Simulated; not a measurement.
(Si,Ti)O2: TiO₁₆Si₇

A 24-atom cell of (Si,Ti)O2 started in the polar orthorhombic (Pca2_1) structure, site fractions Si 0.875, Ti 0.125, short-range order -0.14 among the nearest mixed sites of the first mixed sublattice (0 is random, a negative value favours unlike neighbours), space group P2 at the end.

Levels used, each named beside its values: PBE (plane waves to 420 eV, PAW); HSE06 (plane waves to 420 eV, PAW). Geometries and values that name no level are of the first. No spin–orbit coupling; the runs are not spin-polarised; PBE gaps are too small against experiment. Its k-point mesh 4×2×4, Fermi–Dirac width 0.01 eV. HSE06 ran on meshes of its own (3×2×3); its edges and gaps are taken over the mesh and over extra points off it, mostly where PBE has its edges.

The volume per atom comes out as 8.20 Å³, the O–Si bonds (within 1.22 times the sum of covalent radii) comes out as 1.807 Å on average, from 1.741 to 1.870 (42) and the O–Ti bonds (within 1.22 times the sum of covalent radii) comes out as 1.952 Å on average, from 1.887 to 2.057 (6). The check of the structure type is not passed: over a tenth of the atoms count other neighbours than the ideal type within 1.2 times their shortest bond (scaled by covalent radii), so no mixing enthalpy is given. The PBE gap over the mesh and listed points off it comes out as 2.80 eV and the HSE06 gap (3×2×3 mesh) comes out as 4.52 eV.

```yaml
crystal:
  lattice:
    - [5.12301, -0.00234, 0.00111]
    - [0.00380, 8.38629, -0.08354]
    - [-0.00086, -0.04415, 4.57853]
  atoms:
    - { symbol: Si, position: [0.59057, 0.37500, 0.29467] }
    - { symbol: Si, position: [0.60085, 0.87500, 0.29467] }
    - { symbol: Ti, position: [0.93004, 0.37500, 0.79467] }
    - { symbol: Si, position: [0.90132, 0.87500, 0.79466] }
    - { symbol: Si, position: [0.40595, 0.12052, 0.80541] }
    - { symbol: Si, position: [0.40595, 0.62948, 0.78392] }
    - { symbol: Si, position: [0.10049, 0.11661, 0.30394] }
    - { symbol: Si, position: [0.10049, 0.63339, 0.28539] }
    - { symbol: O, position: [0.85819, 0.49744, 0.14266] }
    - { symbol: O, position: [0.86930, 0.98633, 0.12694] }
    - { symbol: O, position: [0.61781, 0.49219, 0.61545] }
    - { symbol: O, position: [0.63430, 0.99037, 0.62978] }
    - { symbol: O, position: [0.13206, 0.00758, 0.63010] }
    - { symbol: O, position: [0.13990, 0.52553, 0.60350] }
    - { symbol: O, position: [0.37338, 0.00434, 0.13256] }
    - { symbol: O, position: [0.35723, 0.51129, 0.10895] }
    - { symbol: O, position: [0.35723, 0.23872, 0.48039] }
    - { symbol: O, position: [0.37338, 0.74566, 0.45678] }
    - { symbol: O, position: [0.13990, 0.22447, 0.98583] }
    - { symbol: O, position: [0.13206, 0.74242, 0.95923] }
    - { symbol: O, position: [0.61781, 0.25781, 0.97388] }
    - { symbol: O, position: [0.63430, 0.75963, 0.95955] }
    - { symbol: O, position: [0.85819, 0.25256, 0.44668] }
    - { symbol: O, position: [0.86930, 0.76367, 0.46239] }
```
